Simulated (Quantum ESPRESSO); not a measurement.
Quantum ESPRESSO run on Ho (P-3m1, 2 atoms in the cell): relaxation of the atoms.

Computed with PBE, SSSP 1.1.2 efficiency (PBE) pseudopotentials (plane waves; Quantum ESPRESSO 7.5).

This input was run:

```fortran
&CONTROL
  calculation = 'relax',
  prefix = 'run',
  outdir = './work',
  pseudo_dir = './',
  forc_conv_thr = 7.8e-03,
/
&SYSTEM
  ibrav = 4,
  A = 3.5907399663,
  C = 5.6368600000,
  nat = 2,
  ntyp = 1,
  ecutwfc = 50,
  ecutrho = 400,
  occupations = 'smearing',
  smearing = 'gaussian',
  degauss = 0.0073499,
  nspin = 2,
  starting_magnetization(1) = 0.190,
/
&ELECTRONS
  conv_thr = 1e-10,
  mixing_beta = 0.3,
/
&IONS
/
ATOMIC_SPECIES
Ho   164.9303  Ho.GGA-PBE-paw-v1.0.UPF
ATOMIC_POSITIONS {bohr}
Ho    0.0000000000    3.9176189817    2.9464940087
Ho    3.3927575605    1.9588094909    7.9890912021
K_POINTS {automatic}
5 5 3  0 0 0
```

Output (repeated stretches shortened):

```
     Self-consistent Calculation

     iteration #  1     ecut=    50.00 Ry     beta= 0.30

     total energy              =   -1653.88184590 Ry
     estimated scf accuracy    <       7.90070341 Ry

     total magnetization       =     3.91 Bohr mag/cell
     absolute magnetization    =     3.91 Bohr mag/cell

     iteration #  2     ecut=    50.00 Ry     beta= 0.30

     total energy              =   -1659.06475731 Ry
     estimated scf accuracy    <     132.48791946 Ry

     total magnetization       =     0.86 Bohr mag/cell
     absolute magnetization    =     0.86 Bohr mag/cell

     iteration #  3     ecut=    50.00 Ry     beta= 0.30

   [... lines left out ...]

   [... 95 blocks of this kind left out ...]

     iteration # 99     ecut=    50.00 Ry     beta= 0.30

     total energy              =   -1659.20661355 Ry
     estimated scf accuracy    <       0.00001040 Ry

     total magnetization       =     6.50 Bohr mag/cell
     absolute magnetization    =     7.24 Bohr mag/cell

     iteration #100     ecut=    50.00 Ry     beta= 0.30

     total energy              =   -1659.20617078 Ry
     estimated scf accuracy    <       0.00000717 Ry

     total magnetization       =     6.49 Bohr mag/cell
     absolute magnetization    =     7.25 Bohr mag/cell
     End of self-consistent calculation

     convergence NOT achieved after 100 iterations: stopping

   JOB DONE.
```

The relaxation ended unconverged.  The full log also holds: “c_bands:  1 eigenvalues not converged”.

The starting cell has typed, rounded lattice constants, without a prior relaxation at this level. Its lattice was rescaled by up to half a per cent. For this run, on top of that: one atom moved by 0.15 angstrom. Spin-orbit coupling is off.

Cost on one core of a shared machine: roughly 10 min.
